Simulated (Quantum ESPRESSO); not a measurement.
# A self-consistent single point of TaN (P3m1, 2 atoms in the cell) with Quantum ESPRESSO

Method: PBEsol, PseudoDojo standard norm-conserving (PBESOL) pseudopotentials (plane waves; Quantum ESPRESSO 7.5).

Input:

```fortran
&CONTROL
 calculation = 'scf'
 prefix = 'TaN'
 outdir = './tmp/'
 pseudo_dir = './'
 tprnfor = .true.
 tstress = .true.
/
&SYSTEM
 ibrav = 4
 A = 2.948759960
 C = 2.898851000
 nat = 2
 ntyp = 2
 ecutwfc = 85
 occupations = 'smearing'
 smearing = 'fermi-dirac'
 degauss = 0.0073499
/
&ELECTRONS
 conv_thr = 1.0d-9
 mixing_beta = 0.5
/
ATOMIC_SPECIES
Ta   180.9479  Ta.upf
N     14.0070  N.upf
ATOMIC_POSITIONS {crystal}
Ta    0.000000000    0.000000000    0.517248000
N     0.666666667    0.333333333    0.000000000
K_POINTS {automatic}
9 9 8  0 0 0
```

The program printed (abridged):

```
     G-vector sticks info
     --------------------
     sticks:   dense  smooth     PW     G-vecs:    dense   smooth      PW
     Sum         733     733    211                15549    15549    2579

     bravais-lattice index     =            4
     lattice parameter (alat)  =       5.5723  a.u.
     unit-cell volume          =     147.3099 (a.u.)^3
     number of atoms/cell      =            2
     number of atomic types    =            2
     number of electrons       =        18.00
     number of Kohn-Sham states=           13
     kinetic-energy cutoff     =      85.0000  Ry
     charge density cutoff     =     340.0000  Ry
     scf convergence threshold =      1.0E-09
     mixing beta               =       0.5000
     number of iterations used =            8  plain     mixing
     Exchange-correlation= PBESOL
                           (   1   4  10   8   0   0   0)

     crystal axes: (cart. coord. in units of alat)
               a(1) = (   1.000000   0.000000   0.000000 )
               a(2) = (  -0.500000   0.866025   0.000000 )
               a(3) = (   0.000000   0.000000   0.983075 )

     reciprocal axes: (cart. coord. in units 2 pi/alat)
               b(1) = (  1.000000  0.577350 -0.000000 )
               b(2) = (  0.000000  1.154701  0.000000 )
               b(3) = (  0.000000 -0.000000  1.017217 )

     ./Ta.upf
     Pseudo is Norm-conserving + core correction, Zval = 13.0
     Using radial grid of 1432 points,  8 beta functions with:

     ./N.upf
     Pseudo is Norm-conserving + core correction, Zval =  5.0
     Using radial grid of 1058 points,  4 beta functions with:

     atomic species   valence    mass     pseudopotential
     Ta               13.00   180.94790     Ta( 1.00)
     N                 5.00    14.00700     N ( 1.00)

      6 Sym. Ops. (no inversion) found

   Cartesian axes

     site n.     atom                  positions (alat units)
         1        Ta     tau(   1) = (   0.0000000   0.0000000   0.5084934  )
         2        N      tau(   2) = (   0.5000000   0.2886751   0.0000000  )

     number of k points=    81  Fermi-Dirac smearing, width (Ry)=  0.0073
                       cart. coord. in units 2pi/alat
        k(    1) = (   0.0000000   0.0000000   0.0000000), wk =   0.0030864
        k(    2) = (   0.0000000   0.0000000   0.1271521), wk =   0.0061728
        k(    3) = (   0.0000000   0.0000000   0.2543042), wk =   0.0061728
   [... 78 lines left out ...]

     Dense  grid:    15549 G-vectors     FFT dimensions: (  36,  36,  36)

     Initial potential from superposition of free atoms

     starting charge      17.9992, renormalised to      18.0000

     Self-consistent Calculation

     iteration #  1     ecut=    85.00 Ry     beta= 0.50
     Davidson diagonalization with overlap
     ethr =  1.00E-02,  avg # of iterations =  2.0

     total energy              =    -150.88428335 Ry
     estimated scf accuracy    <       0.37295140 Ry

     iteration #  2     ecut=    85.00 Ry     beta= 0.50
     Davidson diagonalization with overlap
     ethr =  2.07E-03,  avg # of iterations =  2.2

     total energy              =    -150.99482479 Ry
     estimated scf accuracy    <       0.20614141 Ry

     iteration #  3     ecut=    85.00 Ry     beta= 0.50
     Davidson diagonalization with overlap
     ethr =  1.15E-03,  avg # of iterations =  2.0

     total energy              =    -151.02976787 Ry
     estimated scf accuracy    <       0.00282037 Ry

   [... 5 blocks of this kind left out ...]

     iteration #  9     ecut=    85.00 Ry     beta= 0.50
     Davidson diagonalization with overlap
     ethr =  1.54E-11,  avg # of iterations =  4.1

     total energy              =    -151.03060587 Ry
     estimated scf accuracy    <          2.9E-09 Ry

     iteration # 10     ecut=    85.00 Ry     beta= 0.50
     Davidson diagonalization with overlap
     ethr =  1.54E-11,  avg # of iterations =  1.9

     End of self-consistent calculation

          k = 0.0000 0.0000 0.0000 (  1967 PWs)   bands (ev):

   -48.8350 -15.1546 -14.8993 -14.8993   2.0361  15.1298  15.1298  15.3846
    16.8338  21.7576  23.0987  23.0988  23.6489

          k = 0.0000 0.0000 0.1272 (  1966 PWs)   bands (ev):

   -48.8281 -15.2921 -14.8881 -14.8881   2.3465  14.3999  15.2518  15.2518
    17.6425  21.7759  21.7759  22.3027  24.4105

   [... 79 blocks of this kind left out ...]

     the Fermi energy is    19.7068 ev

!    total energy              =    -151.03060587 Ry
     estimated scf accuracy    <          9.0E-11 Ry
     smearing contrib. (-TS)   =      -0.00021974 Ry
     internal energy E=F+TS    =    -151.03038613 Ry

     The total energy is F=E-TS. E is the sum of the following terms:
     one-electron contribution =      -8.67527971 Ry
     hartree contribution      =      15.67707048 Ry
     xc contribution           =     -35.53663302 Ry
     ewald contribution        =    -122.49554388 Ry

     convergence has been achieved in  10 iterations

     Forces acting on atoms (cartesian axes, Ry/au):

     atom    1 type  1   force =     0.00000000    0.00000000   -0.02517983
     atom    2 type  2   force =     0.00000000    0.00000000    0.02517983

     Total force =     0.035610     Total SCF correction =     0.000001

          total   stress  (Ry/bohr**3)                   (kbar)     P=      -88.86
  -0.00057165   0.00000000   0.00000000          -84.09        0.00        0.00
   0.00000000  -0.00057165   0.00000000            0.00      -84.09        0.00
   0.00000000   0.00000000  -0.00066879            0.00        0.00      -98.38

   JOB DONE.
```

The run converged in 10 iterations.

The starting cell comes from a database of computed structures (which also holds hypothetical and non-ambient phases and stackings), without a prior relaxation at this level. Its lattice was rescaled by up to half a per cent. One atom was moved a little off its site on purpose. Spin polarisation is off. With a pressure of about -9 GPa the cell is away from its equilibrium volume at this level.

Cost on one core of a shared machine: roughly 40 s.
